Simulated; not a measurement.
Unnamed-code run on SiC (P6_3mc, 8 atoms in the cell): self-consistent single point.

Computed with PBE, PAW files (plane waves; the unnamed code).

The change in words: lattice scaled by 0.98. Reference geometry:
```
CELL_PARAMETERS angstrom
      3.02814     0.00000     0.00000
     -1.51407     2.62245     0.00000
      0.00000     0.00000     9.91336
ATOMIC_POSITIONS crystal
  Si 0.00000 0.00000 0.00000
  Si 0.00000 0.00000 0.50000
  Si 0.66667 0.33333 0.75018
  Si 0.33333 0.66667 0.25018
  C  0.00000 0.00000 0.81216
  C  0.00000 0.00000 0.31216
  C  0.66667 0.33333 0.56329
  C  0.33333 0.66667 0.06329
```

Reference input (self-consistent single point, DFT, PBE, plane waves, PAW files): kpoints.mp_grid.grid = 12 12 4; hamiltonian.xc = pbe; hamiltonian.pseudopotentials = {kind: paw} (an earlier, softer set of the program's PAW files); scf.occupations.method = gaussian; scf.occupations.width = 0.0147 Ry. This run's input differs from it in these lines:

```diff
@@ -2,5 +2,5 @@
   lattice:
-    - [3.028141, 0.000000, 0.000000]
-    - [-1.514071, 2.622447, 0.000000]
-    - [0.000000, 0.000000, 9.913358]
+    - [2.967578, 0.000000, 0.000000]
+    - [-1.483790, 2.569998, 0.000000]
+    - [0.000000, 0.000000, 9.715091]
   atoms:
```

The program printed (abridged):

```
SCF iter   1: F=—  HF=-3555.016085 eV  |F-HF|=—  |Δ(HF+E_count)|=         —  Δρ=1.62e-1  dr2=2.23e1  ethr=3.10e-3  ⟨swp⟩=6.1  Hψ=7771  notcnv=0
all-band conjugate gradients solve this SCF's bands
preconditioner: auto → none
SCF iter   2: F=—  HF=-3547.841345 eV  |F-HF|=—  |Δ(HF+E_count)|=    7.17e0  Δρ=3.86e-2  dr2=7.76e-1  ethr=3.10e-3  ⟨swp⟩=4.2  Hψ=3682  notcnv=0  defer=171
   [... lines left out ...]
SCF iter   5: F=—  HF=-3547.700992 eV  |F-HF|=—  |Δ(HF+E_count)|=   7.39e-4  Δρ=4.49e-4  dr2=1.47e-4  ethr=9.97e-6  ⟨swp⟩=2.1  Hψ=1843  notcnv=0  defer=165
SCF iter   6: F=—  HF=-3547.701013 eV  |F-HF|=—  |Δ(HF+E_count)|=   2.17e-5  Δρ=1.18e-4  dr2=5.59e-6  ethr=4.59e-7  ⟨swp⟩=2.4  Hψ=2108  notcnv=0  defer=165
SCF iter   7: F=—  HF=-3547.700884 eV  |F-HF|=—  |Δ(HF+E_count)|=   1.29e-4  Δρ=2.83e-5  dr2=2.51e-7  ethr=1.75e-8  ⟨swp⟩=2.4  Hψ=2196  notcnv=0  defer=168
SCF iter   8: F=-3547.700885 eV  HF=-3547.700885 eV  |F-HF|=1.56e-9  |Δ(HF+E_count)|=   1.78e-7  Δρ=3.53e-6  dr2=7.45e-9  ethr=3.13e-10  ⟨swp⟩=14.0  Hψ=9250  notcnv=0
SCF 1 converged in 8 iterations: F = -3547.700885 eV  dr2 = 7.45e-9
Free energy (F): -3547.700885 eV
Internal energy: -3547.700885 eV  (E = F + TS)
E sigma→0 (E₀):  -3547.700885 eV
Fermi energy:    12.127710 eV
--- Forces (eV/Å), atoms counted from 1 ---
  atom   1  Si     0.00000000    -0.00000000     0.12840303
  atom   2  Si    -0.00000000     0.00000000     0.12840303
  atom   3  Si     0.00000000    -0.00000000     0.02792164
  atom   4  Si    -0.00000000     0.00000000     0.02792164
  atom   5  C      0.00000000     0.00000000     0.24283337
  atom   6  C     -0.00000000    -0.00000000     0.24283337
  atom   7  C      0.00000000     0.00000000    -0.39918937
  atom   8  C     -0.00000000    -0.00000000    -0.39918937
--- Stress (GPa, compression-positive) ---
       33.972867       0.000000       0.000000
        0.000000      33.972867      -0.000000
        0.000000       0.000000      34.382540
  P = ⅓ Tr σ = 34.1094 GPa (341.094 kbar)
  The stress holds the Pulay correction. Without it, at fixed plane waves, as pw.x and ABINIT print it: P = 33.9582 GPa
```

The run converged in 8 iterations. Against the reference run the free energy goes up by 88.4 meV/atom, the pressure goes from 15.67 to 34.11 GPa, the largest force goes from 0.367 to 0.399 eV/Å and the gap on the mesh moves little (2.208 to 2.210 eV).

The starting cell was generated: these elements placed on a structure prototype, without a prior relaxation; it need not be a known phase or ordering of this composition. Its lattice was rescaled by a random factor within 2.5 % of one. For this run, on top of that: lattice scaled by 0.98. With a pressure of about 34 GPa the cell is away from its equilibrium volume at this level. The unnamed code's pressure includes its estimate of the finite-basis (Pulay) stress.

Keys are those of the unnamed code.
